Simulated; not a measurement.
Results of LDA (PAW) for Re in a hypothetical double-hcp stacking (P6₃/mmc, No. 194, 4 atoms in the cell; start mp-1186901). Real rhenium is simple hcp, which has the same space group.

Run with plane-wave cutoff 520 eV, 24×24×6 k mesh (along the axes of the cell as run), Fermi–Dirac smearing 0.05 eV, no spin polarisation, scalar-relativistic PAW data made under PBE.

Cell (relaxed at this level):

```xyz
4
Lattice="2.7393 0.0000 0.0000 -1.3697 2.3723 0.0000 0.0000 0.0000 8.8176" Properties=species:S:1:pos:R:3 pbc="T T T"
Re     0.0000     0.0000     0.0000
Re     0.0000     0.0000     4.4088
Re     0.0000     1.5815     2.2044
Re     1.3697     0.7908     6.6132
```

**Question.** Predict the bulk modulus B0.

**Answer.** 
bulk modulus B0: 406 GPa

Note: the run has no spin polarisation, so it can have missed a magnetic state; the bulk modulus is −V dP/dV from two relaxed cells at ±2 % in volume; the relaxation could not lower the start's symmetry, so the cell can be a saddle point above a distorted one.

Spin–orbit coupling is not included.

Static lattice: no zero-point or thermal effects.

Relaxing the cell shown cost roughly 100 core-seconds of CPU time; the two cells at ±2 % in volume came on top.

A start named mp-… is a Materials Project structure, which need not be a measured phase.
